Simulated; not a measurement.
Cells marked so need not be the phases stable at ambient conditions, and some may be hypothetical.

The gap is the functional's own, uncorrected, and κ follows it; spin-orbit coupling is left out. Mid-gap values are interpolated between the computed energies.

A. (NH₄)₂NaGaF₆ (Fm-3m, not sure to be the ambient phase, 18 atoms a cell, 8.7 Å³ an atom, -3 GPa at this level), along the normal of (111)
B. CaPdF$_{6}$ (R-3, not sure to be the ambient phase, 8 atoms a cell, 14.0 Å³ an atom), along the normal of (101)
C. AlGaAs2 (R3m, not sure to be the ambient phase, 4 atoms a cell, 22.8 Å³ an atom), along the normal of (101)

**Question.** Order them by mid-gap decay constant of the slowest evanescent state (highest first) at the level r2SCAN run with an electronic-structure code.

**Answer.** B (0.61 1/Å), A (0.52 1/Å), C (0.08 1/Å)
